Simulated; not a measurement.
# Response to strain in LaOF

The reference is LaOF (space group P4/nmm, No. 129; a cell from a computed database, its experimental status unchecked).

```
LaOF
1.0
    4.04007     0.00000     0.00000
    0.00000     4.04007     0.00000
    0.00000     0.00000     5.77791
La O F
2 2 2
Direct
  0.50000   0.00000   0.71610
  0.00000   0.50000   0.28390
  0.00000   0.00000   0.50000
  0.50000   0.50000   0.50000
  0.50000   0.50000   0.00000
  0.00000   0.00000   0.00000
```

Cartesian axes are those of the cell as printed.

Strains are applied to the cell and any free atomic positions relax; under biaxial strain the out-of-plane vector relaxes too; under stress the whole cell relaxes.

Levels (PAW): PBEsol (420 eV, no SOC); r2SCAN (500 eV, scalar-relativistic without spin-orbit coupling); HSE06 (420 eV, no SOC).

Band gaps by level, all at the geometries relaxed with PBEsol:

| case | PBEsol | r2SCAN | HSE06 |
|---|---|---|---|
| base | 4.61 eV | 5.11 eV | 6.43 eV |
| biaxial strain +0.87 %, plane normal [001], relaxed out of plane | 4.61 eV | 5.11 eV | 6.40 eV |
| isotropic strain +0.64 % | 4.58 eV | 5.08 eV | 6.40 eV |
| isotropic strain +2.27 % | 4.51 eV | 5.01 eV | 6.33 eV |
| uniaxial stress, 8 GPa compression along x | 4.65 eV | 5.15 eV | 6.44 eV |

Single points use the geometry relaxed with PBEsol. The hybrid gap comes from the SCF mesh plus the semilocal run's edge points and a few special points and is an upper bound. Stability under load was not tested beyond the relaxation.
